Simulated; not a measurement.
## AgCl: response to strain

Take AgCl in the rock salt structure (space group Fm-3m, No. 225; a = 5.611 Å) as the base. Axes: x, y, z lie along the cube axes.

Strains are applied to the cell and any free atomic positions relax.

Calculations: PBE (PAW; 420 eV plane waves; no SOC).

Notes on the quantities. pressure: mean of the normal stresses, compression positive; energy relative to the base: free energy F.

```tsv
change	pressure	volume per atom	energy relative to the base
base	0.00 GPa	22.09 Å³	0 meV/atom
uniaxial strain ε_zz = −2.50 %	1.19 GPa	21.54 Å³	+2.6 meV/atom
uniaxial strain ε_zz = −2.00 %	0.93 GPa	21.65 Å³	(withheld)
uniaxial strain ε_zz = −1.00 %	0.44 GPa	21.87 Å³	+0.4 meV/atom
uniaxial strain ε_zz = +0.50 %	-0.20 GPa	22.20 Å³	+0.1 meV/atom
uniaxial strain ε_zz = +1.00 %	-0.40 GPa	22.31 Å³	+0.3 meV/atom
uniaxial strain ε_zz = +1.50 %	(withheld)	22.42 Å³	(withheld)
uniaxial strain ε_zz = +2.00 %	-0.76 GPa	22.53 Å³	+1.3 meV/atom
uniaxial strain ε_zz = +2.50 %	(withheld)	22.64 Å³	+2.0 meV/atom
uniaxial strain ε_zz = +3.00 %	-1.08 GPa	22.75 Å³	+2.8 meV/atom
```

### Question
Fill in the withheld entries from the trend.

### Answer

- uniaxial strain ε_zz = −2.00 %, energy relative to the base: +1.6 meV/atom
- uniaxial strain ε_zz = +1.50 %, pressure: -0.58 GPa
- uniaxial strain ε_zz = +1.50 %, energy relative to the base: +0.8 meV/atom
- uniaxial strain ε_zz = +2.50 %, pressure: -0.92 GPa

Stability against distortions was not tested.
